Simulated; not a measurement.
**PbO: response to strain**

Take PbO (space group P4/nmm, No. 129; a = 4.034 Å, c = 4.994 Å; layered, stacked along the Cartesian z axis) as the base. Axes: x, y, z lie along a, b, c of the conventional cell.

Strains are applied to the cell and any free atomic positions relax.

Level of theory: PBE-D3(BJ), PAW, cutoff 420 eV, no spin-orbit coupling.

Notes on the quantities. band gap: an upper bound: an edge found on the path is not a true extremum; the base alone; energy relative to the base: free energy F.

```csv
case,band gap,volume per atom,energy relative to the base
base,1.27 eV,20.32 Å³,0 meV/atom
uniaxial strain ε_xx = −3.00 %,1.07 eV,19.71 Å³,…
uniaxial strain ε_xx = −2.40 %,1.11 eV,19.83 Å³,…
uniaxial strain ε_xx = −1.80 %,1.15 eV,19.95 Å³,…
uniaxial strain ε_xx = −1.20 %,1.19 eV,20.07 Å³,…
```

### Question
What belongs in the blanks?

### Answer

- uniaxial strain ε_xx = −3.00 %, energy relative to the base: +3.9 meV/atom
- uniaxial strain ε_xx = −2.40 %, energy relative to the base: +2.5 meV/atom
- uniaxial strain ε_xx = −1.80 %, energy relative to the base: +1.4 meV/atom
- uniaxial strain ε_xx = −1.20 %, energy relative to the base: +0.6 meV/atom

Spin-orbit coupling, missing from the scalar runs, can matter with Pb. Stability against distortions was not tested. The program warned that a D3 coordination switch lies within reach, so dispersion energies are less smooth here.
